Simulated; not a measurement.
LiF (Fm-3m), PBEsol, rigid bands: N_c = 2.15e19 cm⁻³ at 300 K and an electron conductivity mass of 0.902 mₑ.

Q: For 1e17 electrons per cm³ at 300 K, place the Fermi level, estimate the Seebeck coefficient of a parabolic band with constant τ, and give mobility and conductivity for τ = 20 fs.

A: The level lies k_BT ln(N_c/n) = 0.139 eV below the conduction-band minimum. S ≈ −(k_B/e)[ln(N_c/n) + 5/2] = -678 μV/K, against -677 μV/K from the full bands (mean over directions). μ = eτ/m = 39.0 cm²/(V·s) and σ = neμ = 0.625 S/cm. τ is assumed, not computed.

Band transport and this doping are assumed; polarons and phonon drag are left out. Spin-orbit coupling is left out.
